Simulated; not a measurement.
Consider Cu-vacancy pair (Cu on one host Ta site, one Ta site vacant) in epsilon TaN, neutral cell. Calculation: PBE, PAW (plane waves to 420 eV).

Settings: 72 host sites, the relaxed PBE lattice, a 2×2×2 k-point mesh shifted by half a step along c, smearing 0.10 eV, spin-restricted, no image-charge correction. No zero-point or tunnelling terms. Spin-orbit coupling is left out. Forms of the defect that were not tried may lie lower.

Barriers: single points on a 3×3×3 k-point mesh shifted by half a step along c at the bands' geometries.

The step: Cu and the vacancy change places (Cu-vacancy distance between ideal sites 2.92 Å throughout); the atom moves 3.44 Å along (0.00, 0.00, 1.18) of the unit cell; the moving atom starts with neighbours 3 N at 2.07 Å and ends with 3 N at 2.07 Å.

Task: Predict the migration barrier of this step from PBE, PAW.

Result: 84 kJ/mol, the same both ways. At the saddle the moving atom has neighbours 6 N at 2.50; 6 Ta at 3.01 Å. The saddle point's order was not checked, and it lies on a symmetry element of the cell, where a band can be held.
